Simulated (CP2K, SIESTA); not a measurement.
A CP2K input for a self-consistent single point of CoAl (P1, 2 atoms in the cell) (DFT PBE, GPW, DZVP-MOLOPT-SR-GTH basis, GTH-PBE potentials (GTH_POTENTIALS)):

```
&GLOBAL
  PROJECT calc
  RUN_TYPE ENERGY_FORCE
  PRINT_LEVEL MEDIUM
&END GLOBAL
&FORCE_EVAL
  METHOD Quickstep
  STRESS_TENSOR ANALYTICAL
  &DFT
    BASIS_SET_FILE_NAME BASIS_MOLOPT
    POTENTIAL_FILE_NAME GTH_POTENTIALS
    &QS
      METHOD GPW
      EPS_DEFAULT 1E-10
    &END QS
    &MGRID
      CUTOFF 600
      REL_CUTOFF 50
      NGRIDS 5
    &END MGRID
    &SCF
      SCF_GUESS ATOMIC
      EPS_SCF 1E-6
      MAX_SCF 100
      ADDED_MOS 5
      &DIAGONALIZATION
        ALGORITHM STANDARD
      &END DIAGONALIZATION
      &MIXING
        METHOD BROYDEN_MIXING
        ALPHA 0.2
        NBUFFER 12
        BETA 1.5
      &END MIXING
      &SMEAR ON
        METHOD GAUSSIAN
        SIGMA [eV] 0.136
      &END SMEAR
    &END SCF
    &KPOINTS
      SCHEME MONKHORST-PACK 8 8 8
      GAMMA_CENTERED T
    &END KPOINTS
    &XC
      &XC_FUNCTIONAL PBE
      &END XC_FUNCTIONAL
    &END XC
    &PRINT
      &MO
        EIGENVALUES T
        OCCUPATION_NUMBERS T
        NDIGITS 8
        FILENAME mo
        &EACH
          QS_SCF 0
        &END EACH
        ADD_LAST NUMERIC
      &END MO
      &MULLIKEN ON
      &END MULLIKEN
    &END PRINT
  &END DFT
  &SUBSYS
    &CELL
      A 2.86000000 0.00000000 0.00000000
      B 0.00000000 2.86000000 0.00000000
      C 0.00000000 0.00000000 2.86000000
      PERIODIC XYZ
    &END CELL
    &COORD
      Al       1.42751752     1.43435006     1.40204064
      Co       0.00248248    -0.00435006     0.02795936
    &END COORD
    &KIND Al
      BASIS_SET DZVP-MOLOPT-SR-GTH-q3
      POTENTIAL GTH-PBE-q3
    &END KIND
    &KIND Co
      BASIS_SET DZVP-MOLOPT-SR-GTH-q17
      POTENTIAL GTH-PBE-q17
    &END KIND
  &END SUBSYS
  &PRINT
    &FORCES ON
    &END FORCES
    &STRESS_TENSOR ON
    &END STRESS_TENSOR
  &END PRINT
&END FORCE_EVAL
```

### Question
Give the SIESTA input for the same structure, mesh, smearing and functional.

### Answer
This is the input that was run; spellings and numerical settings could be chosen otherwise.

```
# files in the folder: Al.psml Co.psml (PseudoDojo PBE standard)
SystemName  CoAl
SystemLabel siesta

NumberOfAtoms                2
NumberOfSpecies              2
%block ChemicalSpeciesLabel
  1 13 Al
  2 27 Co
%endblock ChemicalSpeciesLabel
LatticeConstant              1.0 Ang
%block LatticeVectors
     2.860000000    0.000000000    0.000000000
     0.000000000    2.860000000    0.000000000
     0.000000000    0.000000000    2.860000000
%endblock LatticeVectors
AtomicCoordinatesFormat      Fractional
%block AtomicCoordinatesAndAtomicSpecies
     0.499132000    0.501521000    0.490224000  1
     0.000868000   -0.001521000    0.009776000  2
%endblock AtomicCoordinatesAndAtomicSpecies

XC.functional                GGA
XC.authors                   PBE
PAO.BasisSize                DZP
PAO.EnergyShift              0.01 Ry
MeshCutoff                   300 Ry
%block kgrid.MonkhorstPack
    8   0   0  0.0
    0   8   0  0.0
    0   0   8  0.0
%endblock kgrid.MonkhorstPack
OccupationFunction           MP
OccupationMPOrder            0
ElectronicTemperature        0.136 eV

MaxSCFIterations             150
SCF.Mixer.Method             Pulay
SCF.Mixer.Weight             0.25
SCF.Mixer.History            8
SCF.DM.Tolerance             1.0E-05
Diag.ParallelOverK           true
WriteForces                  true
```

Basis settings and potentials, where a program has them, do not carry over. This input uses DFT, GGA PBE, numerical atomic orbitals DZP, PseudoDojo PBE standard norm-conserving potentials (rewritten from UPF to PSML).

The starting cell has typed, rounded lattice constants, without a prior relaxation at this level. Its atoms were displaced at random from the sites of space group no. 221.
